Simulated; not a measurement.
Si2H6 on the (110) surface of silicon (H on every dangling bond; a constructed slab, bottom: 2 Si), one in a cell of 42 Å², energies for each. Energies are against Si2H6(g), without zero-point or thermal terms; each row is named by its start (#2, #3: further inequivalent places of a kind).

All values below come from PBE with D3(BJ) dispersion (plane waves to 420 eV, PAW).

Slab: 40 atoms, 12.1 Å thick at the start with caps and adatoms under the adsorbate (thin: gaps and levels are the slab's own); k 3x4x1, smearing 0.01 eV, dipole-corrected; 16 atoms held, the rest relaxed; each run with such symmetry as its start has; no spin, no spin-orbit, no U.

A negative adsorption energy means that the adsorbate is more stable on the surface than in its reference. Starts that drift may end in the same place. Heights count from the host atoms within 0.3 Å of the top one.

```tsv
starting site	E_ads (eV)	height (Å)	nearest host atom (Å)	bonded to	change of the vacuum step (eV)	lateral drift (Å)
top H	-0.35	2.63	H 2.90	none within bonding distance	0.08	0.2
hollow H-H-H	-0.35	2.71	H 3.30	none within bonding distance	0.02	1.0
hollow H-H-H #2	-0.32	2.90	H 3.50	none within bonding distance	0.03	1.3
```
